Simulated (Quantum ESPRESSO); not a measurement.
# Input and output of a self-consistent single point for CsH₃O₂ (Amm2, 6 atoms in the cell) (Quantum ESPRESSO)

Method: LDA (PZ), GBRV 1.5 ultrasoft (LDA) pseudopotentials (plane waves; Quantum ESPRESSO).

Input as run:

```fortran
&CONTROL
 calculation = 'scf'
 prefix = 'pwscf'
 outdir = './tmp/'
 pseudo_dir = './'
 tprnfor = .true.
 tstress = .true.
/
&SYSTEM
 ibrav = 0
 nat = 6
 ntyp = 3
 ecutwfc = 40
 ecutrho = 200
 occupations = 'smearing'
 smearing = 'gaussian'
 degauss = 0.0036749
/
&ELECTRONS
 conv_thr = 1.0d-9
 mixing_beta = 0.7
/
ATOMIC_SPECIES
Cs   132.9055  cs_lda_v1.uspp.F.UPF
H      1.0080  h_lda_v1.4.uspp.F.UPF
O     15.9990  o_lda_v1.2.uspp.F.UPF
ATOMIC_POSITIONS {crystal}
Cs    0.00000000    0.98533000    0.98533000
H     0.50000000    0.55847000    0.55847000
H     0.50000000    0.07118000    0.45270000
H     0.50000000    0.45270000    0.07118000
O     0.50000000    0.67951000    0.67951000
O     0.50000000    0.33406000    0.33406000
K_POINTS {automatic}
4 4 4  0 0 0
CELL_PARAMETERS {angstrom}
   4.31525900     0.00000000     0.00000000
   0.00000000     2.24645300     4.08512000
   0.00000000    -2.24645300     4.08512000
```

The program printed (abridged):

```
     Message from routine setup:
     using ibrav=0 with symmetry is DISCOURAGED, use correct ibrav instead
     G-vector sticks info
     --------------------
     sticks:   dense  smooth     PW     G-vecs:    dense   smooth      PW
     Sum        1139     919    281                25521    18243    3111

     bravais-lattice index     =            0
     lattice parameter (alat)  =       8.1547  a.u.
     unit-cell volume          =     534.4851 (a.u.)^3
     number of atoms/cell      =            6
     number of atomic types    =            3
     number of electrons       =        24.00
     number of Kohn-Sham states=           16
     kinetic-energy cutoff     =      40.0000  Ry
     charge density cutoff     =     200.0000  Ry
     scf convergence threshold =      1.0E-09
     mixing beta               =       0.7000
     number of iterations used =            8  plain     mixing
     Exchange-correlation= SLA  PZ   NOGX NOGC
                           (   1   1   0   0   0   0   0)

     crystal axes: (cart. coord. in units of alat)
               a(1) = (   1.000000   0.000000   0.000000 )
               a(2) = (   0.000000   0.520584   0.946669 )
               a(3) = (   0.000000  -0.520584   0.946669 )

     reciprocal axes: (cart. coord. in units 2 pi/alat)
               b(1) = (  1.000000  0.000000 -0.000000 )
               b(2) = ( -0.000000  0.960461  0.528168 )
               b(3) = (  0.000000 -0.960461  0.528168 )

     ./cs_lda_v1.uspp.F.UPF
     Pseudo is Ultrasoft + core correction, Zval =  9.0
     Using radial grid of  905 points,  6 beta functions with:
     Q(r) pseudized with  6 coefficients,  rinner =    1.500   1.500   1.500
                                                       1.500   1.500

     ./h_lda_v1.4.uspp.F.UPF
     Pseudo is Ultrasoft, Zval =  1.0
     Using radial grid of  615 points,  2 beta functions with:
     Q(r) pseudized with  8 coefficients,  rinner =    0.700

     ./o_lda_v1.2.uspp.F.UPF
     Pseudo is Ultrasoft + core correction, Zval =  6.0
     Using radial grid of  737 points,  5 beta functions with:
     Q(r) pseudized with  8 coefficients,  rinner =    0.900   0.900   0.900
                                                       0.900   0.900

     atomic species   valence    mass     pseudopotential
     Cs                9.00   132.90550     Cs( 1.00)
     H                 1.00     1.00800     H ( 1.00)
     O                 6.00    15.99900     O ( 1.00)

      4 Sym. Ops. (no inversion) found

   Cartesian axes

     site n.     atom                  positions (alat units)
         1        Cs     tau(   1) = (   0.0000000   0.0000000   1.8655619  )
         2        H      tau(   2) = (   0.5000000   0.0000000   1.0573720  )
         3        H      tau(   3) = (   0.5000000  -0.1986130   0.4959407  )
         4        H      tau(   4) = (   0.5000000   0.1986130   0.4959407  )
         5        O      tau(   5) = (   0.5000000   0.0000000   1.2865415  )
         6        O      tau(   6) = (   0.5000000   0.0000000   0.6324882  )

     number of k points=    21  Gaussian smearing, width (Ry)=  0.0037
                       cart. coord. in units 2pi/alat
        k(    1) = (   0.0000000   0.0000000   0.0000000), wk =   0.0312500
        k(    2) = (   0.0000000  -0.2401151   0.1320420), wk =   0.1250000
        k(    3) = (   0.0000000   0.4802303  -0.2640840), wk =   0.0625000
   [... 18 lines left out ...]

     Dense  grid:    25521 G-vectors     FFT dimensions: (  40,  40,  40)

     Smooth grid:    18243 G-vectors     FFT dimensions: (  36,  36,  36)

     Initial potential from superposition of free atoms

     starting charge      23.9681, renormalised to      24.0000

     Self-consistent Calculation

     iteration #  1     ecut=    40.00 Ry     beta= 0.70
     Davidson diagonalization with overlap
     ethr =  1.00E-02,  avg # of iterations =  3.1

     total energy              =    -130.95521585 Ry
     estimated scf accuracy    <       0.80694353 Ry

     iteration #  2     ecut=    40.00 Ry     beta= 0.70
     Davidson diagonalization with overlap
     ethr =  3.36E-03,  avg # of iterations =  3.2

     total energy              =    -131.10356259 Ry
     estimated scf accuracy    <       1.05194603 Ry

     iteration #  3     ecut=    40.00 Ry     beta= 0.70
     Davidson diagonalization with overlap
     ethr =  3.36E-03,  avg # of iterations =  2.0

     total energy              =    -131.31589478 Ry
     estimated scf accuracy    <       0.01822957 Ry

   [... 5 blocks of this kind left out ...]

     iteration #  9     ecut=    40.00 Ry     beta= 0.70
     Davidson diagonalization with overlap
     ethr =  4.05E-10,  avg # of iterations =  3.1

     total energy              =    -131.32062564 Ry
     estimated scf accuracy    <          4.5E-09 Ry

     iteration # 10     ecut=    40.00 Ry     beta= 0.70
     Davidson diagonalization with overlap
     ethr =  1.86E-11,  avg # of iterations =  3.7

     End of self-consistent calculation

          k = 0.0000 0.0000 0.0000 (  2251 PWs)   bands (ev):

   -17.3747 -15.5423 -13.4205  -4.3332  -3.9499  -3.9117  -3.6826  -2.6360
     0.6515   1.3391   2.0902   2.6551   6.5326   7.3717   9.8406  10.3521

          k = 0.0000-0.2401 0.1320 (  2288 PWs)   bands (ev):

   -17.3185 -15.4465 -13.6585  -4.6266  -4.0734  -3.8703  -3.5032  -2.1395
     0.3405   1.2932   1.9352   2.4719   7.6768   7.9122   9.3958  10.7681

   [... 19 blocks of this kind left out ...]

     the Fermi energy is     4.9129 ev

!    total energy              =    -131.32062565 Ry
     estimated scf accuracy    <          3.6E-10 Ry
     smearing contrib. (-TS)   =      -0.00000000 Ry
     internal energy E=F+TS    =    -131.32062565 Ry

     The total energy is F=E-TS. E is the sum of the following terms:
     one-electron contribution =     -42.10132102 Ry
     hartree contribution      =      32.04915824 Ry
     xc contribution           =     -46.70107097 Ry
     ewald contribution        =     -74.56739190 Ry

     convergence has been achieved in  10 iterations

     Forces acting on atoms (cartesian axes, Ry/au):

     atom    1 type  1   force =     0.00000000   -0.00000000   -0.00372549
     atom    2 type  2   force =     0.00000000    0.00000000   -0.01991400
     atom    3 type  2   force =     0.00000000   -0.01394671   -0.00728981
     atom    4 type  2   force =     0.00000000    0.01394671   -0.00728981
     atom    5 type  3   force =     0.00000000    0.00000000    0.02401353
     atom    6 type  3   force =     0.00000000    0.00000000    0.01420557

     Total force =     0.041039     Total SCF correction =     0.000017

          total   stress  (Ry/bohr**3)                   (kbar)     P=      -30.29
  -0.00017858   0.00000000   0.00000000          -26.27        0.00        0.00
   0.00000000  -0.00024642  -0.00000000            0.00      -36.25       -0.00
   0.00000000   0.00000000  -0.00019265            0.00        0.00      -28.34

   JOB DONE.
```

The run converged in 10 iterations.

The starting cell comes from a database of computed structures (which also holds hypothetical and non-ambient phases and stackings), without a prior relaxation at this level. Its lattice was rescaled by a random factor within 2.5 % of one. With a pressure of about -3 GPa the cell is away from its equilibrium volume at this level.
